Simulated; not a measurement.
Antifluorite Li2Te, treated with r²SCANh (PAW).

Run with plane-wave cutoff 520 eV, 8×8×8 k mesh, Fermi–Dirac smearing 0.01 eV, scalar-relativistic PAW data made under PBE.

Pressure at four volumes; x = ln(V/22.904 Å³). One pressure is withheld.

```json
[
 {"V (Å³/atom)": "21.759", "x": "-0.0513", "P (GPa)": "?"},
 {"V (Å³/atom)": "22.414", "x": "-0.0216", "P (GPa)": "0.624"},
 {"V (Å³/atom)": "22.904", "x": "0.0000", "P (GPa)": "0.012"},
 {"V (Å³/atom)": "24.049", "x": "0.0488", "P (GPa)": "-1.191"}
]
```

Question: Pass a parabola P(x) through the three rows shown, estimate the bulk modulus and its pressure derivative near zero pressure, and predict the withheld pressure.

Answer: Slopes between the rows: (0.012 − (0.624))/(0.0000 − (-0.0216)) = -28.33 and (-1.191 − (0.012))/(0.0488 − (0.0000)) = -24.65 GPa. Their difference over the span 0.0704 is c = 3.68/0.0704 = 52.3 GPa, so P(x) = 0.624 + (-28.33)(x − (-0.0216)) + 52.3 (x − (-0.0216))(x − (0.0000)). At the middle row B = −dP/dx = −[-28.33 + 52.3 × 0.0216] = 27.2 GPa, and B′ = dB/dP = 2c/B = 3.8. At x = -0.0513 the parabola gives 1.545 GPa; the run gives 1.549 GPa. The Birch–Murnaghan fit to the energies at all volumes has B0 = 27.1 GPa and B′ = 3.9.

Spin–orbit coupling is not included.
